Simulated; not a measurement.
# GaP under load (space group R3m): band-edge transport data

Given:

```
CELL_PARAMETERS angstrom
      0.05323     2.71841     2.71841
      2.71841     0.05323     2.71841
      2.71841     2.71841     0.05323
ATOMIC_POSITIONS crystal
  Ga 0.00145 0.00145 0.00145
  P  0.24855 0.24855 0.24855
```

These are PBE with spin-orbit coupling, rigid bands (plane waves, PAW) values and carry that method's errors. Condition of this run: biaxial stress in (111) of 4.2 GPa (compression positive) (the target of the relaxation). Cell: cell and atoms relaxed with PBEsol, then loaded as said.

```json
{
 "band_gap": "1.36 eV",
 "electron conductivity mass (300 K, dilute)": "0.36 mₑ",
 "hole conductivity mass (300 K, dilute)": "0.41 mₑ",
 "effective density of states N_c (300 K)": "6.0e19 cm⁻³",
 "effective density of states N_v (300 K)": "1.1e19 cm⁻³",
 "density_of_states_mass_electrons": "1.79 mₑ",
 "density_of_states_mass_holes": "0.57 mₑ",
 "Seebeck coefficient, n-type 1e19 cm⁻³, 300 K": "-352 μV/K",
 "best n-type power factor at 300 K for τ = 10 fs (best axis; densities from 1e16 to 1e21 cm⁻³ tried, whether or not they can be reached)": "20 μW/(cm·K²) at 1e20 cm⁻³",
 "Seebeck coefficient, p-type 1e19 cm⁻³, 300 K": "279 μV/K"
}
```

Rigid bands; masses and Seebeck coefficients take one relaxation time τ for all states and one kind of carrier; polarons and phonon drag are left out. Geometry: cell and atoms relaxed with PBEsol.
